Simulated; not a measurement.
```
CELL_PARAMETERS angstrom
      3.11981     0.00000     0.00000
     -1.55990     2.70183     0.00000
      0.00000     0.00000    22.76951
ATOMIC_POSITIONS crystal
  Al 0.00000 0.00000 0.99954
  N  0.00000 0.00000 0.08314
  Al 0.66667 0.33333 0.11011
  N  0.66667 0.33333 0.19421
  Al 0.33333 0.66667 0.22166
  N  0.33333 0.66667 0.30576
  Al 0.00000 0.00000 0.33318
  N  0.00000 0.00000 0.41728
  Al 0.66667 0.33333 0.44470
  N  0.66667 0.33333 0.52878
  Al 0.33333 0.66667 0.55620
  N  0.33333 0.66667 0.63980
  Al 0.66667 0.33333 0.66678
  N  0.66667 0.33333 0.75039
  Al 0.33333 0.66667 0.77739
  N  0.33333 0.66667 0.86101
  Al 0.66667 0.33333 0.88800
  N  0.66667 0.33333 0.97209
```

All values below come from PBE (plane waves to 420 eV, PAW). No spin–orbit coupling; PBE gaps are too small against experiment. Its k-point mesh 9×9×2, Fermi–Dirac width 0.01 eV.

Q: Which polytype is this, and how does it compare with the cubic form?

A: AlN 9H (hcccchhhc), stacking ACBACBCBC, hexagonality 44 %, space group P3m1 (a stacking that need not occur in nature); -8.9 meV/atom against 3C, layer spacing over a = 0.8109 (ideal 0.8165).
